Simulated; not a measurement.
Consider a (001) superlattice of 6 double layers of MgTe and 6 of HgSe (both in the zinc blende type), in-plane lattice that of MgTe; the first cation plane of HgSe is replaced by that of MgTe, so both interfaces are alike; the cell holds Mg7Te6Se6Hg5 (MgTe held in this type, which need not be the stable form).

Calculation: PBE (plane waves to 420 eV, PAW). No spin–orbit coupling; with elements this heavy it can move edges by tenths of an eV. Its k-point mesh 7×7×1, Fermi–Dirac width 0.01 eV.

Question: Predict its period and gap.

Answer: 
| Property | Value |
|---|---|
| period | 36.83 Å |
| in-plane lattice vector | 4.603 Å |
| strain of bulk HgSe held on this lattice, in plane and along the normal | +3.99 %, then -5.94 % |
| PBE gap of the superlattice over the mesh and listed points off it | 0.24 eV |
